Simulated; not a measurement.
Sb_Si in alpha quartz: one set of geometries, relaxed with PBE, evaluated (PAW, plane waves to 420 eV, 500 eV under r2SCAN) with PBE, r2SCAN.

Set-up: 243-site cell; Γ-point k-points; start: the Si site; charged states image-corrected; no spin–orbit coupling; energies good to tenths of an eV; flagged in the runs: a host whose relaxation on this sampling wasn't shown to rest, a strain field that reaches the edge of the cell, zone-centre sampling.

| quantity | PBE | r2SCAN |
|---|---|---|
| host gap (eV) | 5.68 | 6.32 |
| ε(+1/0) above the VBM (eV) | 2.11 | 2.53 |
| ε(0/−1) above the VBM (eV) | 2.87 | 3.31 |
| neutral formation energy against rhombohedral Sb, silicon (eV) | 6.57 | 6.87 |
| largest moment on one atom at charge 0 (μB) | 0.20 | 0.22 |

PBE narrows the gap by 0.64 eV against r2SCAN, the highest level run, and puts the levels shown 0.43 eV lower above the valence-band maximum on average (from the rounded values).

The program is a first-principles code.
